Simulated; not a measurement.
Be2C (antifluorite type), cell Be64C32, at 300 K and a fixed volume of 6.81 Å³/atom (total pressure 1.6 GPa in the classical run, on this k-sampling). Calculation: PBE (plane waves, PAW). k-points: Γ only. The nuclei were sampled twice by Langevin dynamics: as classical particles (3.0 ps), and as quantum particles by path-integral MD with a ring of 7 beads (0.8 ps). The classical run's thermal shifts were scaled from its mean of 296 K to the target. k_BT = 25.9 meV.

**Question.** Are classical nuclei good enough here for the energy, the pressure and the atoms' spread?

**Answer.** The quantum kinetic energy is 1.65 times 3k_BT/2; the total energy differs by +50 ± 1 meV/atom and the pressure by +1.48 ± 0.04 GPa. U_iso of Be goes from 0.0030 Å² to 0.0043 Å²; U_iso of C goes from 0.0018 Å² to 0.0028 Å². Classical nuclei miss much here.
